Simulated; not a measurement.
The parent structure is CuI in the zinc blende structure (space group F-43m, No. 216; a = 6.0209 Å).

The change: a fraction x = 0.5 of the I sites is given to Cl, ordered in a cell of 4 atoms (starting symmetry R3m) and fully relaxed.

Levels (PAW, earlier PAW set): r2SCAN (500 eV, no SOC); HSE06 (420 eV, spin-orbit coupling left out); HSE06+SOC (420 eV, noncollinear with spin-orbit coupling).

At the geometry relaxed with r2SCAN, these levels gave the following band gaps, in shuffled order: (a) 1.98 eV, (b) 1.77 eV, (c) 0.89 eV.

Match each gap to its level.

(a) HSE06; (b) HSE06+SOC; (c) r2SCAN.

Single points use the geometry relaxed with r2SCAN. The spin-orbit shifts are approximate. Each cell is one ordered arrangement of few atoms, which overstates ordering effects compared with a random alloy. With I present, leaving out spin-orbit coupling can change the band edges. Stability against distortions was not tested. No Hubbard U is applied. The runs without spin-orbit coupling are not spin-polarised.
